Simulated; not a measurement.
Hypothetical P6_3/mmc SiS2: stacking variants

Base system: SiS2 in the 2H-MoS2 type structure (space group P6_3/mmc, No. 194; a hypothetical phase, not in the database extracts checked; layered, stacked along the Cartesian z axis).

```cif
data_S4Si2
_chemical_formula_sum 'Si2 S4'
_space_group_name_H-M_alt 'P63/mmc'
_space_group_IT_number 194
_space_group_name_Hall '-P 6c 2c'
_cell_length_a 3.20964
_cell_length_b 3.20964
_cell_length_c 11.76702
_cell_angle_alpha 90.000
_cell_angle_beta 90.000
_cell_angle_gamma 120.000
loop_
_atom_site_label
_atom_site_type_symbol
_atom_site_symmetry_multiplicity
_atom_site_Wyckoff_symbol
_atom_site_fract_x
_atom_site_fract_y
_atom_site_fract_z
_atom_site_occupancy
Si1 Si 2 c 0.33333 0.66667 0.25000 1
S1 S 4 f 0.66667 0.33333 0.12628 1
```

Each stacking is fully relaxed; a/√3 is a third of the long diagonal of a hexagonal layer's cell, and shifts in brackets are in units of the in-plane vectors.

Levels (PAW): PBE-D3(BJ) (420 eV, without spin-orbit coupling); r2SCAN+rVV10 (500 eV, no SOC).

The base cell above is that of PBE-D3(BJ); each level relaxes its own structures.

```csv
case,"volume per atom, PBE-D3(BJ)","volume per atom, r2SCAN+rVV10"
"one layer a cell, next layer not shifted, start P-6m2",19.74 Å³,20.26 Å³
"one layer a cell, next layer shifted by a/√3 one way, start R3m",17.27 Å³,18.06 Å³
"two layers a cell, second shifted by a/√3 one way, start P-6m2",17.45 Å³,18.17 Å³
"two layers a cell, second turned by 180° and shifted by a/√3 one way, start P6_3/mmc",19.73 Å³,20.26 Å³
"two layers a cell, second turned by 180° and shifted by a/√3 the other way, start P6_3/mmc",17.43 Å³,18.14 Å³
```

PBE-D3(BJ) lies below r2SCAN+rVV10 in every row, by 0.52 Å³ to 0.79 Å³. Near ties aside, they put the cases in the same order.

Whether these cells are dynamically stable was not tested. The final runs are not spin-polarised.
